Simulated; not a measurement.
A geometry from early in the relaxation of a constructed model of the (0001) surface of hcp Co, ferromagnetic, a layer of Cr in place of the second plane, its moments started against the host's (bottom of the slab: a bare face, its two planes held).

```xyz
6
Lattice="2.4929 0.0000 0.0000 -1.2465 2.1589 0.0000 0.0000 0.0000 26.5000" Properties=species:S:1:pos:R:3 pbc="T T T"
Co     1.2465     0.7196     8.1312
Co     0.0000     1.4393    10.1475
Co     1.2465     0.7196    12.1698
Co     0.0000     1.4393    14.1799
Cr     1.2465     0.7196    16.2383
Co     0.0000     1.4393    18.2489
```

Model: 6-atom slab, 10.2 Å thick at the start with caps and adatoms (thin: gaps and levels are the slab's own), 17x17x1 mesh, Fermi-Dirac 0.1 eV, dipole correction, one frame; start symmetry kept, larger cells not searched; spin-polarised, no spin-orbit, no U. The starting moments weren't kept: the relaxation ended with Cr and the top Co nearly non-magnetic (about -0.1 μB each), which may not be the lowest magnetic state, and forces depend on that state.

Question: Which of the free atoms feel forces over three tenths of the largest in PBE, and what are they? Held atoms (counted from 1): 1, 2.

Answer: 

```csv
atom,Fx (eV/Å),Fy,Fz
Co6,0.00,0.00,-0.77
Cr5,0.00,0.00,0.51
Co4,0.00,0.00,0.25
```
